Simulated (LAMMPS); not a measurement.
MD from the melt across the composition of Ag (fcc) with a share x of Ag sites Pd; each row has its own temperature.

Level of theory: classical MD, pair style eam, the elements' _u3.eam files (universal-3 set of Foiles, Baskes and Daw) (LAMMPS).

```
x                     volume   state                  enthalpy  self-diffusion coefficient of Ag (not corrected for cell size)        viscosity  T (K)
----  ----------------------  ------  ------------------------  --------------------------------------------------------------  ---------------  -----
0.25  18.879 ± 0.005 Å³/atom  liquid  -2.6650 ± 0.0005 eV/atom                                     (2.87 ± 0.03) × 10^-5 cm²/s  3.3 ± 0.8 mPa s   1310
0.5   17.870 ± 0.003 Å³/atom  liquid  -2.9149 ± 0.0004 eV/atom                                       (3.2 ± 0.1) × 10^-5 cm²/s  3.2 ± 0.4 mPa s   1460
0.75  17.049 ± 0.002 Å³/atom  liquid  -3.1208 ± 0.0003 eV/atom                                     (3.44 ± 0.08) × 10^-5 cm²/s                -   1600
```

Caution: a run this short can hold a crystal over, or a liquid under, the potential's own melting point, which these runs don't give.

States go by the mean squared displacement: a species diffuses where it passes 1.5 Å², still rises and gives D over 1e-6 cm²/s; a crystal has left its structure where atoms lie 0.35 Å off their sites on average or a cubic box changes its shape by 3 %, or the axial ratios of another lie 8 % off the starting cell's, which the potential's own relaxation can also do.

Errors of D are the spread over four groups of atoms in one short run; a floor of about 5 %, a picked value, is safer.

Uncertainties are statistical and leave out the potential's own error.
